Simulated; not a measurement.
Band offset of GaN/Al0.5Ga0.5N (10-10) on AlN by the potential line-up, from a (10-10) superlattice of 4 layers of GaN and 6 of Al0.5Ga0.5N (both in the wurtzite type), in-plane lattice that of AlN; the cell holds Ga28N40Al12 (the alloy is one fixed pattern in a 16-atom cell, repeated, and so ordered). Offsets are the edge of Al0.5Ga0.5N less that of GaN.

Methods: PBE (plane waves to 420 eV, PAW); HSE06 (plane waves to 420 eV, PAW). Geometries and values that name no level are of the first. No spin–orbit coupling; PBE gaps are too small against experiment. Its k-point mesh 4×5×1, Fermi–Dirac width 0.01 eV. HSE06 ran on meshes of its own (6×4×4, 3×4×3); its edges and gaps are taken over the mesh and over extra points off it, mostly where PBE has its edges.

```tsv
quantity (eV)	GaN	Al0.5Ga0.5N
valence edge over the bulk's mean potential (HSE06)	3.883	3.275
conduction edge over the same (HSE06)	7.096	7.539
```

In the superlattice the mean electrostatic potential energy in Al0.5Ga0.5N lies +0.141 eV against that in GaN (PBE).

**Question.** Work out the offsets and the type of alignment.

**Answer.** Valence: 3.275 − (3.883) + (+0.141) = -0.467 eV. Conduction: 7.539 − (7.096) + (+0.141) = +0.584 eV. The junction is type I (straddling).
